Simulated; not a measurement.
Starting structure for a constructed model of the (111) surface of fcc Ir, a layer of In in place of the second plane (bottom of the slab: a bare face, its two planes held).

```xyz
6
Lattice="2.7372 0.0000 0.0000 -1.3686 2.3705 0.0000 0.0000 0.0000 27.5000" Properties=species:S:1:pos:R:3 pbc="T T T"
Ir     0.0000     1.5803     8.1567
Ir     1.3686     0.7902    10.3916
Ir     0.0000     0.0000    12.6265
Ir     0.0000     1.5803    14.8615
In     1.3686     0.7902    17.1024
Ir     0.0000     0.0000    19.3433
```

Calculation: PBE (plane waves to 420 eV, PAW).

Set-up: 6 atoms, 11.2 Å thick at the start with caps and adatoms (thin: gaps and levels are the slab's own); mesh 16x16x1; 0.1 eV smearing; dipole correction on; 2 atoms held, the rest relaxed; held to the start's symmetry, so lower structures may exist; no spin, no spin-orbit, no U. Held atoms (counted from 1): 1, 2.

### Question
Which atoms move most when this structure relaxes, how far, and what energy is gained?

### Answer
the energy falls by 0.078 eV. In PBE it is, or lies within 0.01 eV a 1x1 cell of, the lowest of the 2 structures of its composition computed so far; subsurface sites and larger cells were not tried. Moves over a fifth of the largest (Å, atoms counted from 1):

```tsv
atom	Δx	Δy	Δz
Ir6	0.00	0.00	0.18
In5	0.00	0.00	0.12
```

Path of the relaxation:

```
step  E − E_final (eV)  largest force component (eV/Å)
----  ----------------  ------------------------------
1                0.078                           0.806
2                0.026                           0.561
3                0.000                           0.084
4                0.000                           0.010
5                0.000                           0.010
```
